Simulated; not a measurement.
Worked example: self-consistent single point of AlFe (Pm-3m, 2 atoms in the cell) in the unnamed code.

Computed with PBE, PAW files (plane waves; the unnamed code).

```xyz
2
Lattice="2.8131 0.0000 0.0000 0.0000 2.8131 0.0000 0.0000 0.0000 2.8131" Properties=species:S:1:pos:R:3 pbc="T T T"
Al     0.0000     0.0000     0.0000
Fe     1.4065     1.4065     1.4065
```
Moments meant for the start (each program seeds them in its own way; μB, in the order of the atoms Al Fe): 0.0 4.0.

Reference input (self-consistent single point, DFT, PBE, plane waves, PAW files): kpoints.mp_grid.grid = 12 12 12; hamiltonian.xc = pbe; hamiltonian.pseudopotentials = {kind: paw} (the program's default PAW files); magnetization.spin_polarized = true; scf.occupations.method = cold; scf.occupations.width = 0.2 eV. This run's input differs from it in these lines:

Unnamed-code input:
```diff
@@ -9,3 +9,3 @@
 kpoints:
-  mp_grid: { grid: [12, 12, 12] }
+  mp_grid: { grid: [8, 8, 8] }
 hamiltonian:
```

Output, abridged:

```
SCF iter   1: F=—  HF=-5019.724375 eV  |F-HF|=—  |Δ(HF+E_count)|=         —  Δρ=2.87e-1 (↑2.87e-1 ↓1.76e-1)  dr2=2.45e0  dr2_m=1.07e1  M=0.903 μB ∫|m|=1.077 μB  β_m=0.30  ethr=3.10e-3  ⟨swp⟩=4.2  Hψ=4899  notcnv=0
Mixer restart at iter 1: flushing history
all-band conjugate gradients solve this SCF's bands
preconditioner: auto → none
   [... lines left out ...]
SCF iter  13: F=—  HF=-5018.558280 eV  |F-HF|=—  |Δ(HF+E_count)|=   3.42e-6  S|Δr|=    0.00e0  Δρ=4.13e-5 (↑4.13e-5 ↓1.44e-5)  dr2=1.35e-7  dr2_m=1.56e-7  M=0.773 μB ∫|m|=0.859 μB  β_m=0.85  ethr=2.62e-10  ⟨swp⟩=2.6  Hψ=1875  notcnv=0  defer=104
SCF iter  14: F=-5018.558280 eV  HF=-5018.558280 eV  |F-HF|=6.88e-10  |Δ(HF+E_count)|=   6.83e-8  S|Δr|=    0.00e0  Δρ=1.49e-6 (↑1.43e-6 ↓1.49e-6)  dr2=2.54e-10  dr2_m=3.69e-10  M=0.773 μB ∫|m|=0.859 μB  ethr=2.62e-10  ⟨swp⟩=7.9  Hψ=4688  notcnv=0
SCF 1 converged in 14 iterations: F = -5018.558280 eV  dr2 = 2.54e-10
Stability not checked (fill_not_monotonic)
Magnetization: 0.7726 μB (9.8863 up, 9.1137 down)
Absolute magnetization: 0.8589 μB (∫|ρ↑−ρ↓|, with the PAW one-centre terms)
Spin contamination: 0.0075 ħ² per cell (⟨S²⟩ above its minimum at these occupations)
Per-site moments (μB) at R_I (Å): [(-0.024185236324115685, 1.004928766317834), (0.7851505711207757, 1.004928766317834)]
Free energy (F): -5018.558280 eV
Internal energy: -5018.566162 eV  (E = F + TS)
E sigma→0 (E₀):  -5018.560907 eV
Entropy (-TS):   0.007882 eV (3.941 meV/atom)
Fermi energy:    15.097017 eV
   [... lines left out ...]
  atom   2  Fe     0.00000000    -0.00000000    -0.00000000
--- Stress (GPa, compression-positive) ---
       13.349703      -0.000000       0.000000
        0.000000      13.349703       0.000000
        0.000000       0.000000      13.349703
  P = ⅓ Tr σ = 13.3497 GPa (133.497 kbar)
  The stress holds the Pulay correction. Without it, at fixed plane waves, as pw.x and ABINIT print it: P = 13.2388 GPa
```

The run converged in 14 iterations. Against the reference run the free energy goes up by 3.5 meV/atom, the pressure goes from 12.85 to 13.35 GPa and the size of the net moment goes from 0.33 to 0.39 μB/atom.

The starting cell comes from a database of computed structures (which also holds hypothetical and non-ambient phases and stackings), without a prior relaxation at this level. Its lattice was rescaled by a random factor within 2.5 % of one. The moments shrank to a small part of their start, a low-spin state that need not be the lowest. With a pressure of about 13 GPa the cell is away from its equilibrium volume at this level. The unnamed code's pressure includes its estimate of the finite-basis (Pulay) stress.
